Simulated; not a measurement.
We look at the formation energy of In2Au (Fm-3m) from the elements. Reaction: Au (fcc) + 2 In (I4/mmm) → In2Au (Fm-3m). The sign is products less reactants. The value is per atom of the solid.

In2Au (Fm-3m), 3 atoms in the cell; this is a cell from a database of computed structures that this text hasn't matched to a measured one, k-point mesh 12×12×12 on the run's own vectors.
```xyz
3
Lattice="0.0000 3.3461 3.3461 3.3461 0.0000 3.3461 3.3461 3.3461 0.0000" Properties=species:S:1:pos:R:3 pbc="T T T"
In     5.0191     5.0191     5.0191
In     1.6730     1.6730     1.6730
Au     0.0000     0.0000     0.0000
```

Au (fcc, Fm-3m), 1 atom in the cell, k-point mesh 24×24×24 on the run's own vectors. Conventional cell: a = b = c = 4.1580 Å, α = β = γ = 90.00°.

In (I4/mmm), 1 atom in the cell, k-point mesh 24×24×24 on the run's own vectors. Conventional cell: a = b = 3.418 Å, c = 4.712 Å, α = β = γ = 90.00°.

Plane-wave PAW calculations with the program, its PAW set soft_1, cutoff 420 eV. The structures are at rest with PBE. Neutral cells; Fermi-Dirac smearing of at most 0.10 eV in the solids, energies taken to zero width. A dispersion term (D3(BJ), or D4 for r2SCAN) was computed beside these levels and is taken off wherever the name lacks it. Static lattices, no vibrational contributions. Spin-orbit coupling is left out.

Question: Give the value at the level PBE.

Answer: -0.24 eV/atom, for Au (fcc) + 2 In (I4/mmm) → In2Au (Fm-3m).
